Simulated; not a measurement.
Slabs of growing thickness of the unreconstructed (110) surface of silicon, an ideal cut (the real face may reconstruct), cut through 2 bonds a cell: one cell (area 21.157 Å²), one k-mesh (7x5x1), Fermi-Dirac smearing 0.025 eV, no spin, all atoms relaxed from the ideal cut with its symmetry kept, so the two top atoms stay level and the surface chains can't buckle, both faces alike. ε = E − N × (-635.60 eV), an offset taken to keep the numbers short.

Level of theory: PBE (plane waves to 420 eV, PAW).

```json
[
 {"atoms N": "8", "ε (eV)": "2.780", "work function (eV)": "4.71"},
 {"atoms N": "10", "ε (eV)": "2.436", "work function (eV)": "4.86"},
 {"atoms N": "12", "ε (eV)": "2.075", "work function (eV)": "4.75"},
 {"atoms N": "14", "ε (eV)": "1.694", "work function (eV)": "4.80"},
 {"atoms N": "16", "ε (eV)": "1.281", "work function (eV)": "4.75"},
 {"atoms N": "18", "ε (eV)": "0.888", "work function (eV)": "4.75"},
 {"atoms N": "22", "ε (eV)": "?", "work function (eV)": "4.74"}
]
```

Task: Fit ε = 2Aγ + N δ to the rows given, find the surface energy γ and predict ε for the thickest slab.

Result: Least squares gives δ = -0.1901 eV an atom and an intercept of 4.330 eV, so γ = 4.330/(2 × 21.157) eV/Å² × 16.02 = 1.64 J/m². For N = 22: 4.330 + 22 × (-0.1901) = 0.148 eV; the run gave 0.054 eV, 0.094 eV from the prediction. Against a separate bulk run in a cell laid along the same planes the thickest slab gives γ = 1.76 J/m². That is the sounder value: the bulk energy is -635.81 eV an atom, a steeper slope than the fitted one, since the thinnest slabs aren't yet bulk-like inside. They tilt the line and pull its intercept, and so γ, too low.
